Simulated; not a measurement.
```
CELL_PARAMETERS angstrom
      0.00187     5.73895     5.72590
      5.73895     0.00187     5.72590
      5.74082     5.74082     0.00000
ATOMIC_POSITIONS crystal
  In 0.00047 0.00047 0.99953
  Ga 0.00034 0.00034 0.49966
  Ga 0.99984 0.49984 0.99949
  In 0.99975 0.49975 0.49989
  In 0.49975 0.99975 0.00061
  Ga 0.49984 0.99984 0.50082
  In 0.50047 0.50047 0.99953
  Ga 0.50034 0.50034 0.49966
  P  0.11467 0.13565 0.13514
  P  0.13565 0.11467 0.61454
  P  0.11963 0.61963 0.11888
  P  0.12965 0.62965 0.62961
  P  0.61963 0.11963 0.14185
  P  0.62965 0.12965 0.61109
  P  0.63565 0.61467 0.13514
  P  0.61467 0.63565 0.61454
```

The mixing enthalpy is taken against the end members in the zinc blende type, relaxed in the same cell and mesh.

Values marked by level come from PBE (plane waves to 420 eV, PAW); HSE06 (plane waves to 420 eV, PAW). Geometries and values that name no level are of the first. Scalar-relativistic, without spin–orbit coupling; PBE gaps are too small against experiment. Its k-point mesh 4×4×4, Fermi–Dirac width 0.01 eV. HSE06 ran on meshes of its own (3×3×3); its edges and gaps are taken over the mesh and over extra points off it, mostly where PBE has its edges.

Task: Give the composition and order of this alloy cell, and its volume, bond lengths, mixing enthalpy and gap.

Result: A 16-atom cell of (Ga,In)P started in the zinc blende structure, site fractions Ga 0.500, In 0.500, short-range order -0.17 in the first shell of the mixed sites (0 is random, a negative value favours unlike neighbours), space group Ima2 at the end, an ordered arrangement that its symmetry holds.
```
Quantity                                                                                                Value
----------------------------------------------------------  -------------------------------------------------
volume per atom                                                                                      23.57 Å³
In–P bonds                                                       2.545 Å on average, from 2.523 to 2.580 (16)
Ga–P bonds                                                       2.425 Å on average, from 2.378 to 2.456 (16)
mixing enthalpy per site of the mixed sublattice                                                       62 meV
departure of the mean lattice parameter from Vegard's line  under 0.15 %, inside the noise of the relaxations
PBE gap over the mesh and listed points off it                                                        0.64 eV
HSE06 gap (3×3×3 mesh)                                                                                1.44 eV
```
